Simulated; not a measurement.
Consider this model of amorphous Si24O51B2. The frame is taken from the quench, at a set temperature of 300 K (mean kinetic temperature of the stretch 325 K), run with the CHGNet potential and a short-range wall. O atoms were pushed apart under 1.9 Å during the dynamics, to hinder bonds among them. The volume is set by the preparation, not predicted. It is a model cell: composition and starting density were chosen by hand, and all elements were melted together. The stretch lasted under a few ps.

```xyz
77
Lattice="10.4764 0.0000 0.0000 0.0000 10.4764 0.0000 0.0000 0.0000 10.4764" Properties=species:S:1:pos:R:3 pbc="T T T"
Si    10.2903     8.9031     8.7433
Si     4.9544     5.3223     2.7954
Si     6.6321     6.4136     5.0238
Si     9.2521     5.1425     6.1603
Si     3.1436     1.8854     6.4639
Si     7.9347     1.6754     2.8130
Si     1.1591     5.5601     0.5584
Si     2.5275     1.6107     3.6702
Si     6.9299     9.6385     1.5589
Si     6.0471     0.1875     9.7036
Si     8.1825     0.1785     7.7269
Si     5.4851     8.9837     4.1663
Si     4.1108     5.3667    10.3856
Si     9.1464     4.4030     1.3618
Si     8.6511     7.3150     0.3200
Si     3.9187     8.4254     9.6133
Si     1.1244     7.1859     6.3406
Si     8.3779     2.1852     5.5966
Si     2.4449     8.9545     4.2018
Si     4.0637     2.5584     9.0597
Si     3.9346     6.5040     5.4288
Si     2.1455     0.2668     8.7456
Si     9.1140     5.2545     9.2369
Si     5.9452     0.8395     6.0096
O      4.0177     8.3682     4.7543
O      4.0595     6.7488     9.4311
O      5.0325     5.8911     1.2648
O      1.3404     2.0560     2.7345
O      7.5230     8.4217     0.7449
O      2.7071     2.5156     5.0845
O      1.5511     7.0996     0.9029
O      6.3593     2.1737     2.7824
O      5.3198     6.0499     5.9569
O      8.8999     1.4849     6.9712
O      7.9817     6.3806     9.5443
O      3.0346     9.3384     8.5930
O      8.0508     6.0841     5.7338
O      3.3106     8.7161     0.6511
O      3.4859     3.0763     7.5702
O      2.2598     8.2387     2.7656
O      5.8115     8.9361     2.6046
O      7.6095     0.3887     9.2299
O      5.5649     0.0421     4.6509
O      2.6058     4.8823     0.2973
O      9.0577     4.8889     7.7218
O      8.6550     1.3699     4.2501
O      2.0120     0.9336     7.1879
O      8.1178     0.1771     2.1440
O      0.2279     5.8551     6.0023
O      9.0396     3.6771     5.4598
O      5.9945     0.1835     0.7682
O      2.4125     0.0612     4.3642
O      4.4500     0.9790     6.6825
O      0.6808    10.2401     9.1789
O      5.3483     1.5633     9.1153
O      8.7276     4.0246    10.2729
O      5.3624     9.1688     9.3152
O      8.6868     2.9828     2.1548
O      8.7987     6.1395     1.4215
O      6.3902     5.7410     3.5055
O      6.7341     2.2460     5.7497
O      0.2058     5.6241     9.6199
O      0.3119     4.6169     1.5578
O      9.8420     8.2535    10.1556
O      4.0053     1.5117     2.8100
O      9.1672     9.3854     7.7582
O      6.6475     8.0264     4.8488
O      2.7110     6.5275     6.4810
O      1.3182     8.3623     5.1902
O      0.6910     7.9092     7.7460
O      4.6600     3.9590     9.6982
O      6.8948    10.3149     6.8121
O      2.8892     1.4546     9.6700
O      4.5732     3.7938     2.7154
O      3.7479     5.8818     3.8994
B      2.4263     7.9921     1.4396
B      4.9976     2.4383     2.7673
```

The numbers are results of PBE, scalar-relativistic without spin-orbit coupling (plane waves to 420 eV, PAW), not measurements. Sampling: the zone centre alone; Fermi-Dirac width 0.02 eV; no spin polarisation.

**Question.** What static pressure (without the ions' kinetic part) does the frame have on this sampling and cutoff?

**Answer.** -0.09 GPa

**Question.** Which atoms bear the largest forces, and how large is the r.m.s. force component?

**Answer.** Si21 (3.96 eV/Å along [-0.79, 0.10, -0.61]), Si10 (3.86 eV/Å along [-0.32, 0.11, -0.94]), Si8 (3.38 eV/Å along [-0.58, 0.22, -0.79]), O53 (2.79 eV/Å along [0.87, -0.25, -0.42]), Si5 (2.79 eV/Å along [-0.43, 0.05, 0.90]), Si1 (2.59 eV/Å along [0.98, -0.03, 0.18]), Si15 (2.59 eV/Å along [-0.83, 0.05, -0.55]), Si9 (2.50 eV/Å along [-0.01, 0.22, 0.98]). The r.m.s. component is 0.92 eV/Å.
